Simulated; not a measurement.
A structure of fcc Cu (0 0 1) on zinc-blende BN (0 0 1) (film strained to the substrate, started from cuts of the bulks and a machine-learned relaxation; slabs B8N7 and Cu6, which can lie off the formulas) off equilibrium:

```xyz
21
Lattice="2.5631 0.0000 -0.0308 0.0000 2.5631 0.0044 -0.3181 -0.3823 25.2918" Properties=species:S:1:pos:R:3 pbc="T T T"
B     -0.1599     0.0324     2.7046
B      1.0955     1.3181     0.9031
B     -0.1112     0.0241     6.3231
B      1.1478     1.3092     4.5012
B     -0.0850     0.0200     9.9450
B      1.1864     1.3032     8.1215
B     -0.0335     0.0157    13.5517
B      1.2101     1.2998    11.7478
N     -0.1770     1.3126     1.7854
N     -0.1221     1.3073     5.4094
N      1.1340     0.0291     3.5695
N     -0.0882     1.3025     9.0501
N      1.1790     0.0228     7.2115
N     -0.0561     1.2984    12.6780
N      1.2055     0.0192    10.8573
Cu     0.1253     1.2971    17.0707
Cu     1.3291     0.0198    15.2057
Cu     0.2625     1.2872    20.6746
Cu     1.4732     0.0100    18.8547
Cu     0.3949     1.2746    24.2955
Cu     1.6123    -0.0027    22.4558
```

Level of theory: PBE (plane waves to 420 eV, PAW). Spin–orbit coupling is left out; the runs are not spin-polarised. Its k-point mesh 12×12×1, Fermi–Dirac width 0.05 eV.

Problem. What forces act on the atoms (eV/Å, in the order given), and what is the pressure?

Solution. 
```json
[
 {"atom": "B1", "Fx": "-0.050", "Fy": "-0.017", "Fz": "-0.407"},
 {"atom": "B2", "Fx": "-0.070", "Fy": "-0.057", "Fz": "0.296"},
 {"atom": "B3", "Fx": "-0.032", "Fy": "0.004", "Fz": "-0.068"},
 {"atom": "B4", "Fx": "-0.025", "Fy": "0.001", "Fz": "-0.492"},
 {"atom": "B5", "Fx": "0.059", "Fy": "-0.001", "Fz": "0.674"},
 {"atom": "B6", "Fx": "-0.011", "Fy": "0.004", "Fz": "0.225"},
 {"atom": "B7", "Fx": "0.020", "Fy": "-0.003", "Fz": "-0.045"},
 {"atom": "B8", "Fx": "0.130", "Fy": "-0.006", "Fz": "0.419"},
 {"atom": "N9", "Fx": "0.008", "Fy": "-0.250", "Fz": "-0.086"},
 {"atom": "N10", "Fx": "-0.033", "Fy": "0.001", "Fz": "0.265"},
 {"atom": "N11", "Fx": "-0.012", "Fy": "-0.020", "Fz": "0.799"},
 {"atom": "N12", "Fx": "-0.037", "Fy": "0.001", "Fz": "-0.401"},
 {"atom": "N13", "Fx": "-0.028", "Fy": "0.005", "Fz": "-0.060"},
 {"atom": "N14", "Fx": "0.117", "Fy": "0.004", "Fz": "-0.059"},
 {"atom": "N15", "Fx": "-0.006", "Fy": "0.000", "Fz": "-0.894"},
 {"atom": "Cu16", "Fx": "-0.007", "Fy": "-0.004", "Fz": "0.058"},
 {"atom": "Cu17", "Fx": "-0.106", "Fy": "-0.009", "Fz": "-0.009"},
 {"atom": "Cu18", "Fx": "-0.005", "Fy": "-0.007", "Fz": "-0.042"},
 {"atom": "Cu19", "Fx": "0.005", "Fy": "0.004", "Fz": "0.006"},
 {"atom": "Cu20", "Fx": "0.103", "Fy": "0.329", "Fz": "-0.063"},
 {"atom": "Cu21", "Fx": "-0.018", "Fy": "0.021", "Fz": "-0.115"}
]
```

Pressure: -0.88 GPa.
